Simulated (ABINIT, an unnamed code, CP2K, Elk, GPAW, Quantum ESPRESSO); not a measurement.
# CdGa2Te4 (I-4, 7 atoms in the cell) computed with different codes at matched settings

Self-consistent single point.

```
Cd(GaTe2)2
1.0
   -3.05920     3.05920     5.85941
    3.05920    -3.05920     5.85941
    3.05920     3.05920    -5.85941
Cd Ga Te
1 2 4
Direct
  0.00000   0.00000   0.00000
  0.25000   0.75000   0.50000
  0.50000   0.50000   0.00000
  0.11797   0.58953   0.98194
  0.41047   0.39241   0.52844
  0.60759   0.13603   0.01806
  0.86397   0.88203   0.47156
```

All programs got the same cell, k-point mesh and kind of occupations (some realise fixed ones as a very narrow smearing) (in the unnamed code's words: kpoints.mp_grid.grid = 3 3 3; scf.occupations.method = fixed); potentials, basis and cutoffs are each program's usual ones.

```json
[
 {"code": "GPAW", "model": "LDA (Perdew-Wang 92), GPAW PAW datasets LDA (gpaw-data 1.0.1)", "pressure (GPa)": "-0.52", "largest force (eV/Å)": "0.233", "gap on the mesh (eV)": "1.135", "k-points": "6", "cutoff": "600 eV"},
 {"code": "CP2K", "model": "LDA (Pade form), GPW, DZVP-MOLOPT-SR-GTH basis, GTH-PADE potentials (GTH_POTENTIALS)", "pressure (GPa)": "0.34", "largest force (eV/Å)": "0.288", "gap on the mesh (eV)": "1.196", "k-points": "14", "cutoff": "grid 600 Ry"},
 {"code": "Elk", "model": "LDA (PW92), all-electron FP-LAPW, Elk's shipped species files, default APW+lo basis", "pressure (GPa)": "–", "largest force (eV/Å)": "–", "gap on the mesh (eV)": "1.110", "k-points": "8", "cutoff": "rgkmax 7"},
 {"code": "ABINIT", "model": "LDA (PW92), PAW (JTH v2.0 LDA PAW)", "pressure (GPa)": "-0.33", "largest force (eV/Å)": "0.240", "gap on the mesh (eV)": "1.115", "k-points": "6", "cutoff": "20 Ha"},
 {"code": "unnamed code", "model": "LDA (PW92), PAW files made with PBE", "pressure (GPa)": "-0.41", "largest force (eV/Å)": "0.217", "gap on the mesh (eV)": "1.127", "k-points": "6", "cutoff": "default"},
 {"code": "Quantum ESPRESSO", "model": "LDA (PZ), GBRV 1.5 ultrasoft (LDA) pseudopotentials", "pressure (GPa)": "-0.32", "largest force (eV/Å)": "0.266", "gap on the mesh (eV)": "1.117", "k-points": "6", "cutoff": "50 Ry"}
]
```

A dash marks a value that a program does not give, or that is left out as unsure.

Gaps are read on the mesh.

The spread over the programs that give each value: pressure within 0.86 GPa; largest force within 0.071 eV/Å; gap on the mesh within 0.086 eV.

The starting cell comes from a database of computed structures (which also holds hypothetical and non-ambient phases and stackings), without a prior relaxation at this level. Its lattice was rescaled by a random factor within 2.5 % of one. On the unnamed code's run: Spin-orbit coupling is off.

Task: Why do the programs differ, and what cannot be compared?

Result: Differences of this kind can come from the potentials, where these differ, and from what each basis and cutoff leave unconverged. The valence holds different numbers of electrons (GPAW 42, CP2K 62, ABINIT 62, the unnamed code 110, Quantum ESPRESSO 74). The zero of total energies and Fermi levels follows the potentials and each program's conventions, so they are not compared here. CP2K uses small atom-centred bases, whose incompleteness enters pressures, forces and empty levels differently from a plane-wave cutoff. Elk treats all electrons, but the usual bases taken here (sphere radii, linearisation, local orbitals, empty states) were not tested for convergence, so the values are no reference for the others. The unnamed code's pressure is given at a fixed set of plane waves, as the other plane-wave codes print theirs; with its correction for the finite basis it is -0.38 GPa. The same LDA comes in different parametrisations, which differ slightly. The programs reduce the same mesh by symmetry to different extents, which changes the work and not the result. In the force vectors, CP2K (by 0.083) lies more than 0.08 eV/Å from the median of the plane-wave programs.

Keys are those of the unnamed code.
